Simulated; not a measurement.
The parent structure is BeS in the zinc blende structure (space group F-43m, No. 216; a = 4.8760 Å). Axes: x, y, z lie along the cube axes.

It is then changed as follows: tensor shear ε_xy = −0.57 % (engineering shear γ = -0.0114), atoms relaxed at fixed cell.

Levels (PAW): PBE (420 eV, spin-orbit coupling left out); r2SCAN (500 eV, without spin-orbit coupling).

The geometry is relaxed with PBE.

- PBE pressure = 0.1 kbar
- PBE lowest conduction level above the VBM at special points = X 3.10 eV; T 3.10 eV; Σ₀ 4.28 eV; F₂ 4.28 eV
- PBE smallest direct gap = 5.52 eV

With r2SCAN at the same geometry, the pressure drops by 4.46 kbar, from 0.1 kbar to -4.3 kbar; the lowest conduction level above the VBM at special points changes from X 3.10 eV; T 3.10 eV; Σ₀ 4.28 eV; F₂ 4.28 eV to X 3.55 eV; T 3.56 eV; Σ₀ 4.76 eV; F₂ 4.76 eV; the smallest direct gap grows by 0.594 eV, from 5.52 eV to 6.12 eV.

Single points use the geometry relaxed with PBE. Their cutoffs differ, which shifts pressures a little. The cells carry an imposed strain or load. Stability against distortions was not tested. Labels are those of the standard path for the cell's own space group.
